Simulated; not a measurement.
Start of a relaxation of (AlAs)7/(CuI)7 zinc blende (110) superlattice on AlAs:

```
CELL_PARAMETERS angstrom
      4.05122     0.00000     0.00000
      0.00000     5.72716     0.00000
      0.00000     0.00000    29.83092
ATOMIC_POSITIONS crystal
  Al 0.00000 0.00000 0.00000
  As 0.50000 0.25000 0.00000
  Al 0.50000 0.50000 0.06790
  As 0.00000 0.75000 0.06790
  Al 0.00000 0.00000 0.13581
  As 0.50000 0.25000 0.13581
  Al 0.50000 0.50000 0.20371
  As 0.00000 0.75000 0.20371
  Al 0.00000 0.00000 0.27161
  As 0.50000 0.25000 0.27161
  Al 0.50000 0.50000 0.33952
  As 0.00000 0.75000 0.33952
  Al 0.00000 0.00000 0.40742
  As 0.50000 0.25000 0.40742
  Cu 0.50000 0.50000 0.47885
  I  0.00000 0.75000 0.47885
  Cu 0.00000 0.00000 0.55380
  I  0.50000 0.25000 0.55380
  Cu 0.50000 0.50000 0.62875
  I  0.00000 0.75000 0.62875
  Cu 0.00000 0.00000 0.70371
  I  0.50000 0.25000 0.70371
  Cu 0.50000 0.50000 0.77866
  I  0.00000 0.75000 0.77866
  Cu 0.00000 0.00000 0.85362
  I  0.50000 0.25000 0.85362
  Cu 0.50000 0.50000 0.92857
  I  0.00000 0.75000 0.92857
```

The numbers are results of PBE (plane waves to 420 eV, PAW), not measurements. No spin–orbit coupling. Its k-point mesh 6×4×1, Fermi–Dirac width 0.01 eV.

Held fixed: cell quantities a, b, angles; free forces relaxed under 0.02 eV/Å.

Q: What does it relax into, and how much energy is released?

A: The energy falls by 1.040 eV, and the end has space group Pmm2, which the start had and the run cannot lower.

```
CELL_PARAMETERS angstrom
      4.05122     0.00000     0.00000
      0.00000     5.72716     0.00000
      0.00000     0.00000    30.11051
ATOMIC_POSITIONS crystal
  Al 0.00000 0.01111 0.00760
  As 0.50000 0.24501 0.00002
  Al 0.50000 0.48087 0.06847
  As 0.00000 0.73051 0.06944
  Al 0.00000 0.98359 0.13661
  As 0.50000 0.23369 0.13634
  Al 0.50000 0.48266 0.20371
  As 0.00000 0.73269 0.20371
  Al 0.00000 0.98359 0.27081
  As 0.50000 0.23369 0.27107
  Al 0.50000 0.48087 0.33895
  As 0.00000 0.73051 0.33798
  Al 0.00000 0.01111 0.39981
  As 0.50000 0.24501 0.40740
  Cu 0.50000 0.47313 0.47160
  I  0.00000 0.76615 0.47950
  Cu 0.00000 0.00671 0.55345
  I  0.50000 0.28388 0.55263
  Cu 0.50000 0.50258 0.62816
  I  0.00000 0.78180 0.62846
  Cu 0.00000 0.00417 0.70371
  I  0.50000 0.28244 0.70371
  Cu 0.50000 0.50258 0.77926
  I  0.00000 0.78180 0.77896
  Cu 0.00000 0.00671 0.85397
  I  0.50000 0.28388 0.85478
  Cu 0.50000 0.47313 0.93582
  I  0.00000 0.76615 0.92792
```
